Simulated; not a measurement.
```xyz
2
Lattice="0.0000 3.2854 3.2854 3.2854 0.0000 3.2854 3.2854 3.2854 0.0000" Properties=species:S:1:pos:R:3 pbc="T T T"
Te     4.9282     4.9282     4.9282
Hg     0.0000     0.0000     0.0000
```

No spin polarisation.

All numbers come from PBE, spin-orbit coupling left out, earlier PAW set. k-mesh 12×12×12 (Γ-centred); smearing 0.05 eV (Fermi–Dirac).

Problem. Estimate the band gap.

Solution. Zero.

Problem. Predict the pressure.

Solution. 1.4 GPa.

Problem. What space group does the calculation give?

Solution. F-43m (No. 216).

Spin-orbit coupling, missing from the scalar runs, can matter with Hg and Te. The cells carry an imposed strain or load. No phonon test of stability was made. All final runs are without spin polarisation. The cell was made from HgTe in the zinc blende structure (space group F-43m, No. 216) by this change: isotropic strain −1.20 %. The zero gap is a property of the material: zinc blende HgTe is a semimetal with inverted bands, whose highest filled and lowest empty levels meet at Γ by symmetry.
